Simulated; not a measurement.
Levels about the gap of amorphous Si20B10N30 (60 atoms in a cell of 754 Å³, 2.40 g/cm³; zone centre alone, so wide bands show as single levels with stretches between that a denser mesh fills), at the geometry that PBE relaxed, where it gives -3.7 GPa on a denser mesh. The participation number counts the atoms over which a state spreads; weights are charges in smoothed Voronoi cells. The levels come from a single point, so bond lengths are those of that geometry. Method of the levels: PBE, scalar-relativistic without spin-orbit coupling. Sampling: the zone centre alone; Fermi-Dirac width 0.02 eV; no spin polarisation. The usual formal charges leave 20 electrons over, so the level spacing at the Fermi energy parts defect or band states and needn't be the band gap. At PBE the levels on both sides of the Fermi energy are localised (band-tail or defect states): the highest filled one spreads over 7.5 of the 60 atoms and the lowest empty one over 3.7, so their spacing is no gap between spread-out band states.

The cell was made by melting and quenching with the CHGNet potential and then relaxed with DFT. N atoms were pushed apart under 1.9 Å during the dynamics, to hinder bonds among them. The hot cell started wider than the set density and was brought back towards it in steps. It is the lowest in DFT energy of 2 quenches. It is a model cell: composition and starting density were chosen by hand, and all elements were melted together. No dispersion term was used. Its density started from a set value of 2.40 and ended at 2.40 g/cm³. The quench (nominally 630 K/ps over its main leg) was far faster than any real one, so the model tends to hold more defects than a real film. Values belong to this one cell and scatter from quench to quench. The volume was held where the preparation left it and the shape relaxed, at a PBE pressure of -3.7 GPa (tension). Stress components on the final sampling reach 3.9 GPa. On a 2×2×2 Γ-centred mesh force components of up to 0.23 eV/Å stay, since the relaxation ran on the zone centre alone.

```
E - E(highest filled), eV  filling  participation number        largest on  weight N  weight Si  weight B
-------------------------  -------  --------------------  ----------------  --------  ---------  --------
-1.26                       filled                  24.0   N, 3 neighbours      0.68       0.21      0.12
-1.24                       filled                  21.9   N, 3 neighbours      0.68       0.23      0.08
-1.12                       filled                  24.3   N, 3 neighbours      0.61       0.30      0.09
-0.96                       filled                  18.0  Si, 2 neighbours      0.50       0.37      0.14
-0.74                       filled                  21.9  Si, 4 neighbours      0.49       0.44      0.08
-0.69                       filled                  14.8   N, 3 neighbours      0.75       0.19      0.06
0.00                        filled                   7.5  Si, 3 neighbours      0.42       0.53      0.05
0.70                         empty                   3.7  Si, 3 neighbours      0.27       0.67      0.06
1.55                         empty                   9.9  Si, 3 neighbours      0.37       0.52      0.12
1.66                         empty                  10.7  Si, 2 neighbours      0.35       0.51      0.15
1.77                         empty                  10.1  Si, 4 neighbours      0.24       0.67      0.09
1.93                         empty                   9.1   B, 2 neighbours      0.30       0.37      0.33
2.13                         empty                  26.9   B, 2 neighbours      0.30       0.40      0.30
2.29                         empty                  32.1   B, 3 neighbours      0.30       0.47      0.23
```

Most localised among these is the empty level at +0.70 eV, on a Si atom, which has 3 neighbours (N 1.73 Å, Si 2.55 Å, Si 2.58 Å).
